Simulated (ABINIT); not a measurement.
Worked example: self-consistent single point of HgI (I4/mmm, 4 atoms in the cell) in ABINIT.

Method: PBEsol, PAW (JTH v2.0 PBE PAW, files made for PBE) (plane waves; ABINIT 10.0.3).

```yaml
crystal:
  lattice:
    - [-2.53522, 2.53522, 5.88584]
    - [2.53522, -2.53522, 5.88584]
    - [2.53522, 2.53522, -5.88584]
  atoms:
    - { symbol: Hg, position: [0.88844, 0.88844, 0.00000] }
    - { symbol: Hg, position: [0.11156, 0.11156, 0.00000] }
    - { symbol: I, position: [0.65442, 0.65442, 0.00000] }
    - { symbol: I, position: [0.34558, 0.34558, 0.00000] }
```

Reference input (self-consistent single point, DFT, LDA (PW92), plane waves, PAW (JTH v2.0 LDA PAW)): pseudos = [Hg.LDA_PW-JTH.xml, I.LDA_PW-JTH.xml]; ecut = 42 Ry; pawecutdg = 84 Ry; pawxcdev = 0; occopt = 3; tsmear = 0.02 eV; ngkpt = 5 5 5; nshiftk = 1; shiftk = 0 0 0; potentials = JTH v2.0 LDA PAW; nband = 25; kptopt = 1. This run's input differs from it in these lines:

```diff
@@ -1,4 +1,4 @@
-# HgI, JTH v2.0 LDA PAW
+# HgI, JTH v2.0 PBE PAW
 pp_dirpath "./"
-pseudos "Hg.LDA_PW-JTH.xml, I.LDA_PW-JTH.xml"
+pseudos "Hg.GGA_PBE-JTH.xml, I.GGA_PBE-JTH.xml"
 acell 13.0237359976 13.0237359976 13.0237359976
@@ -20,2 +20,3 @@
 pawxcdev 0
+ixc -116133
 occopt 3
```

Its files differ too (potentials: JTH v2.0 LDA PAW → JTH v2.0 PBE PAW).

Log, with long lists cut:

```
--- !BeginCycle
solver: {iscf: 17, nstep: 50, nline: 4, wfoptalg: 10, }
tolerances: {tolvrs: 1.00E-11, }
...

     iter   Etot(hartree)      deltaE(h)  residm     nres2
 ETOT  1  -107.68299437269    -1.077E+02 6.138E-02 3.089E+01
 ETOT  2  -107.98115599698    -2.982E-01 3.059E-03 3.334E+01
 ETOT  3  -107.90906327075     7.209E-02 6.914E-04 1.080E+01
 ETOT  4  -107.89540673050     1.366E-02 8.989E-04 1.272E+00
 ETOT  5  -107.89535361459     5.312E-05 1.890E-04 1.104E+00
   [... 22 lines left out ...]
 ETOT 28  -107.89438631327    -3.268E-13 3.885E-06 1.035E-10
 ETOT 29  -107.89438631327     2.899E-12 1.186E-06 6.921E-11
 ETOT 30  -107.89438631327    -4.263E-14 3.867E-06 2.136E-11
 ETOT 31  -107.89438631327    -2.260E-12 1.168E-06 7.719E-13
 At SCF step   31       nres2   =  7.72E-13 < tolvrs=  1.00E-11 =>converged.

 Cartesian components of stress tensor (hartree/bohr^3)
  sigma(1 1)=  3.75588719E-05  sigma(3 2)=  0.00000000E+00
  sigma(2 2)=  3.75588719E-05  sigma(3 1)=  0.00000000E+00
  sigma(3 3)=  4.99512807E-05  sigma(2 1)=  0.00000000E+00

 ----iterations are completed or convergence reached----

 reduced coordinates (array xred) for    4 atoms
       0.888440000000      0.888440000000      0.000000000000
       0.111560000000      0.111560000000      0.000000000000
       0.654420000000      0.654420000000      0.000000000000
       0.345580000000      0.345580000000      0.000000000000
 cartesian forces (eV/Angstrom) at end:
    1     -0.00000000000000     0.00000000000000    -0.06824494252078
   [... lines left out ...]
 Fermi (or HOMO) energy (eV) =  -1.73849   Average Vxc (eV)=  -8.41637
   [... lines left out ...]
'-kT*entropy'       :  1.19167327735613E-15
total_energy        : -1.07894387287712E+02
total_energy_eV     : -2.93595558882544E+03
...

-Cartesian components of stress tensor (GPa)         [Pressure= -1.2266E+00 GPa]
- sigma(1 1)=  1.10501998E+00  sigma(3 2)=  0.00000000E+00
- sigma(2 2)=  1.10501998E+00  sigma(3 1)=  0.00000000E+00
- sigma(3 3)=  1.46961717E+00  sigma(2 1)=  0.00000000E+00

 Calculation completed.
```

The run converged in 31 iterations. Against the reference run the pressure goes from -2.65 to -1.23 GPa, the largest force goes from 0.102 to 0.068 eV/Å and the gap on the mesh goes from 1.766 to 1.843 eV.

The starting cell comes from a database of computed structures (which also holds hypothetical and non-ambient phases and stackings), without a prior relaxation at this level. Spin-orbit coupling is off. The potentials were made for another functional than the one used.

Cost on one core of a shared machine: roughly 5 min.
